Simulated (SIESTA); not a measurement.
Worked example: self-consistent single point of ZrSe2 (P-3m1, 3 atoms in the cell) in SIESTA.

Method: GGA PBE with spin-orbit coupling, numerical atomic orbitals DZP, PseudoDojo PBE fully relativistic norm-conserving potentials (rewritten from UPF to PSML) in SIESTA.

```yaml
crystal:
  lattice:
    - [3.74293, 0.00000, 0.00000]
    - [-1.87146, 3.24147, 0.00000]
    - [0.00000, 0.00000, 6.28535]
  atoms:
    - { symbol: Zr, position: [0.00000, 0.00000, 0.00000] }
    - { symbol: Se, position: [0.66667, 0.33333, 0.75588] }
    - { symbol: Se, position: [0.33333, 0.66667, 0.24412] }
```

Reference input (self-consistent single point, DFT, GGA PBE, numerical atomic orbitals DZP, PseudoDojo PBE standard norm-conserving potentials (rewritten from UPF to PSML)): XC.functional = GGA; XC.authors = PBE; potentials = PseudoDojo PBE standard; PAO.BasisSize = DZP; PAO.EnergyShift = 0.01 Ry; MeshCutoff = 300 Ry; kgrid.MonkhorstPack = 8 8 4; OccupationFunction = FD; ElectronicTemperature = 0.05 eV; MaxSCFIterations = 150; SCF.Mixer.Method = Pulay; SCF.Mixer.Weight = 0.25. This run's input differs from it in these lines:

```diff
@@ -1,2 +1,2 @@
-# files in the folder: Zr.psml Se.psml (PseudoDojo PBE standard)
+# files in the folder: Zr.psml Se.psml (PseudoDojo PBE fully relativistic)
 SystemName  ZrSe2
@@ -35,2 +35,8 @@
 ElectronicTemperature        0.05 eV
+Spin                         spin-orbit
+%block DM.InitSpin
+  1 0.00 0.00 0.00
+  2 0.00 0.00 0.00
+  3 0.00 0.00 0.00
+%endblock DM.InitSpin
```

Log, with long lists cut:

```
        iscf     Eharris(eV)        E_KS(eV)     FreeEng(eV)     dDmax    Ef(eV) dHmax(eV)
   scf:    1    -7968.365425    -7972.465402    -7972.465404  0.793997 -4.035636  7.996087
     spin moment: {S} , |S| = {   -0.00000   -0.00000   -0.00000 }     0.00000
   scf:    2    -7974.506614    -7974.291424    -7974.292864  0.070246 -4.315874  1.077318
     spin moment: {S} , |S| = {    0.00000    0.00000    0.00000 }     0.00000
   scf:    3    -7974.384580    -7974.344811    -7974.346052  0.016825 -4.355281  0.837665
     spin moment: {S} , |S| = {   -0.00000    0.00000    0.00000 }     0.00000
   [... lines left out ...]
     spin moment: {S} , |S| = {    0.00000    0.00000    0.00000 }     0.00000
   scf:   10    -7974.372093    -7974.372103    -7974.373600  0.000024 -4.464853  0.001178
     spin moment: {S} , |S| = {   -0.00000   -0.00000   -0.00000 }     0.00000
   scf:   11    -7974.372108    -7974.372104    -7974.373600  0.000011 -4.464822  0.000040
     spin moment: {S} , |S| = {   -0.00000    0.00000   -0.00000 }     0.00000
   scf:   12    -7974.372104    -7974.372104    -7974.373600  0.000000 -4.464821  0.000021
     spin moment: {S} , |S| = {    0.00000   -0.00000    0.00000 }     0.00000
SCF Convergence by DM+H criterion
max |DM_out - DM_in|         :     0.0000002109
max |H_out - H_in|      (eV) :     0.0000213691
SCF cycle converged after 12 iterations

Using DM_out to compute the final energy and forces

siesta: E_KS(eV) =            -7974.3721

siesta: E_KS - E_eggbox =     -7974.3721

siesta: Atomic forces (eV/Ang):
     1    0.000000   -0.000000   -0.000000
     2    0.000228   -0.000132   -1.247635
     3   -0.000228    0.000132    1.247635
   Tot    0.000000   -0.000000   -0.000000
   Max    1.247635
   Res    0.588141    sqrt( Sum f_i^2 / 3N )
   Max    1.247635    constrained

Stress tensor Voigt[x,y,z,yz,xz,xy] (kbar):      -64.55      -63.75      -66.64       -0.01        0.01        0.69
(Free)E + p*V (eV/cell)    -7971.2808
Target enthalpy (eV/cell)    -7974.3736

   [... lines left out ...]
siesta: FreeEng =     -7974.373600
   [... lines left out ...]
siesta:    -0.040288    0.000432    0.000009
siesta:     0.000432   -0.039789   -0.000005
siesta:     0.000009   -0.000005   -0.041595

siesta: Cell volume =         76.257703 Ang**3

siesta: Pressure (static):
siesta:                Solid            Molecule  Units
siesta:           0.00044172          0.00063275  Ry/Bohr**3
siesta:           0.04055718          0.05809666  eV/Ang**3
siesta:          64.97976255         93.08111203  kBar
```

The run converged in 12 iterations. Against the reference run the pressure moves little (6.51 to 6.50 GPa), the largest force goes from 1.235 to 1.248 eV/Å and the gap on the mesh goes from 0.286 to 0.125 eV.

The starting cell comes from a database of computed structures (which also holds hypothetical and non-ambient phases and stackings), without a prior relaxation at this level. Its lattice was rescaled by a random factor within 2.5 % of one. Values carry the incompleteness of an atom-centred basis. With a pressure of about 6 GPa the cell is away from its equilibrium volume at this level. Forces in this geometry exceed 1 eV/Å.

Cost on one core of a shared machine: roughly 90 s.
